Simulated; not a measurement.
Partial pair distribution functions of a relaxed model of amorphous germanium selenide (Ge$_{45}$Se$_{45}$), broadened by 0.06 Å; density 4.93 g/cm³. All values below come from PBE-D3(BJ), scalar-relativistic without spin-orbit coupling, PAW (unnamed code default set, large-core Se) (plane waves to 420 eV).

It comes from a melt-quench run on a machine-learned potential (CHGNet), relaxed afterwards by DFT. The hot cell started wider than the set density and was brought back towards it in steps. It is the lowest in DFT energy of 8 quenches. It is a model cell: composition and starting density were chosen by hand, and all elements were melted together. The geometry includes D3(BJ) dispersion. Its density started from a set value of 4.93 and ended at 4.93 g/cm³. The quench (nominally 30 K/ps over its main leg) was far faster than any real one, so the model tends to hold more defects than a real film. Values belong to this one cell and scatter from quench to quench. Volume and shape were free in the relaxation.

```
r (Å)  g Ge-Se  g Ge-Ge  g Se-Se
-----  -------  -------  -------
2.20      0.01     0.00     0.00
2.30      0.47     0.00     0.00
2.40      3.32     0.14     0.00
2.50      5.08     1.45     0.00
2.60      4.40     2.17     0.00
2.70      2.40     0.90     0.00
2.80      0.70     0.38     0.00
2.90      0.55     0.40     0.00
3.00      0.53     0.31     0.00
3.10      0.56     0.36     0.07
3.20      0.67     0.67     0.46
3.30      0.75     0.89     0.76
3.40      0.74     1.11     1.30
3.50      0.87     1.27     2.22
3.60      1.03     1.64     2.34
3.70      1.13     1.58     2.55
3.80      1.07     1.51     2.91
3.90      1.02     1.50     2.80
4.00      1.18     1.62     2.40
4.10      0.84     1.36     1.80
4.20      0.86     0.92     1.34
4.30      0.90     0.83     0.84
4.40      0.86     1.08     0.40
4.50      0.96     1.01     0.54
4.60      0.91     0.98     0.53
4.70      0.73     0.88     0.59
4.80      0.72     0.99     0.39
4.90      0.93     0.57     0.53
5.00      0.88     0.49     0.70
5.10      0.81     0.79     0.49
5.20      0.86     0.77     0.45
5.30      0.91     0.67     0.66
5.40      0.88     0.72     0.68
5.50      1.15     1.03     0.87
5.60      1.51     1.10     1.09
5.70      1.28     1.13     1.05
5.80      1.08     1.19     1.01
5.90      1.28     1.32     1.12
6.00      1.25     1.24     1.21
```

Within 2.92 Å each Ge has 2.71 Se neighbours on average.
